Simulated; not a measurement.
The starting structures come from a database of crystals and need not be the phases stable at ambient conditions.

 Where the default PAW files enter, the runs use the earlier of the program's two default sets.

Consider the following.

```yaml
crystal:
  lattice:
    - [4.00390, 0.00000, 0.00000]
    - [0.00000, 5.62318, 0.00000]
    - [0.00000, 0.00000, 4.00390]
  atoms:
    - { symbol: Zn, position: [0.00000, 0.00000, 0.00000] }
    - { symbol: Sn, position: [0.50000, 0.50000, 0.50000] }
    - { symbol: P, position: [0.50000, 0.77294, 0.00000] }
    - { symbol: P, position: [0.00000, 0.22706, 0.50000] }
```

Space group of this cell: P-4m2. The cell is taken as given.

The numbers are results of r2SCAN (plane waves, PAW), not measurements.

The current runs along the normal of the first two printed vectors; no spin-orbit coupling. Scaled by the factor s: all lengths (ions clamped). Meshes 8×6×8 and 8×6 across the current in all rows.

| s | mean pressure (GPa) | band gap (eV) |
|---|---|---|
| 0.98 | 5.5 | 1.05 |
| 1.00 | 0.2 | 0.87 |
| 1.02 | -3.8 | ? |

**Question.** Take the slope of the band gap against ln s from the two given rows, extrapolate to s = 1.02, and say what the run there gives.

**Answer.** Slope = (1.05 − 0.87) / ln 0.98 = -8.91 eV. The line gives 0.87 + (-8.91) × ln 1.02 = 0.69 eV. The run gives 0.66 eV, 0.03 eV under the line.
